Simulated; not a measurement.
CdTe under load (space group R3m), PBE with spin-orbit coupling, rigid bands. Condition of this run: biaxial stress in (111) of 0.5 GPa (compression positive) (the target of the relaxation). Band gap 0.49 eV, N_c = 3.65e17 cm⁻³ and N_v = 8.97e18 cm⁻³ at 300 K, conductivity masses of 0.0661 mₑ (electrons) and 0.484 mₑ (holes). Take k_BT = 0.02585 eV.

### Question
Find the intrinsic carrier density and the intrinsic Fermi level.

### Answer
n_i = √(N_c N_v) exp(−E_g/2k_BT) = 1.81e18 × exp(−9.48) = 1.4e14 cm⁻³. The level lies (k_BT/2) ln(N_v/N_c) = 41 meV from mid-gap (positive towards the conduction band). Each 0.1 eV added to the gap lowers n_i by a factor of 6.9.

### Question
What thermal injection velocity √(2k_BT/πm) limits a ballistic channel?

### Answer
2.09e7 cm/s for electrons and 7.73e6 cm/s for holes, a ratio of √(m_h/m_e) = 2.71, for dilute carriers.

Rigid bands with the computed gap; masses take one relaxation time for all states. Geometry: cell and atoms relaxed with PBEsol.
